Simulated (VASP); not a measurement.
# Si: energy against volume

Si (diamond, Fd-3m, 19.715 Å³/atom and stress up to 0.01 GPa in the relaxed cell, cube axes along x, y and z) under an equal strain ε along all three axes. LDA in VASP (plane waves, PAW), 480 eV, 10×10×10 Γ-centred mesh, Gaussian smearing 0.05 eV; ions are relaxed, or left where forces stay under 0.02 eV/Å, within the symmetry of each cell.

Here V stands for volume and E for E less E0.

| volume (Å³/atom) | E less E0 (meV/atom) | pressure (GPa) |
|---|---|---|
| 17.993 | ? | ? |
| 18.556 | 22.94 | 6.65 |
| 18.841 | 12.71 | 4.82 |
| 19.130 | 5.57 | 3.10 |
| 19.421 | 1.38 | 1.50 |
| 19.715 | 0.00 | -0.01 |
| 20.012 | 1.30 | -1.41 |
| 20.312 | 5.15 | -2.71 |
| 20.616 | 11.43 | -3.93 |
| 20.922 | 20.00 | -5.06 |

The 9 complete rows are fitted with the third-order Birch-Murnaghan form, a cubic in V^(-2/3), E against V. With u = V^(-2/3) - 0.137, the rows have u = 0.005674, 0.004231, 0.002805, 0.001405, 0.000026, -0.001333, -0.002673, -0.003996, -0.005296. Least squares gives E = 0.006 - 23.6·u + 712344·u² + 734580·u³. Residuals (row less fit): 0.000, -0.004, 0.009, -0.001, -0.006, -0.001, 0.005, 0.002, -0.001; standard error 0.006 (degrees of freedom: 5). Its minimum lies at u = 0.000017, so V0 = (0.137017)^(-3/2) = 19.72. There d²E/du² = 1425000 and d³E/du³ = 4407000, so B0 = (4/9) × 19.72^(-7/3) × 1425000 × 0.160218 = 96.6 GPa (the last factor turns the table's units into GPa).

### Question
Predict the withheld E at V = 17.993 from the fit, and compare with the calculation.

### Answer
u = 0.008635, so E = 0.006 - 23.6 × 0.008635 + 712344 × 0.008635² + 734580 × 0.008635³ = 53.390 meV/atom. The calculation gives 53.26 meV/atom, 0.130 meV/atom below the prediction (0.2 % of the range of E in the table). The row lies outside the fitted rows, so this is an extrapolation. The scatter of the fitted rows lies at the last printed digit.

Other structures, which can take over under pressure, weren't tried. The same form fitted to the pressure column gives B0' = 4.3. Rows are the converged runs of the series near zero and its far end; series whose fitted rows scatter by over a few per cent of the range, as at a crossing or softening among them, aren't shown in this form.
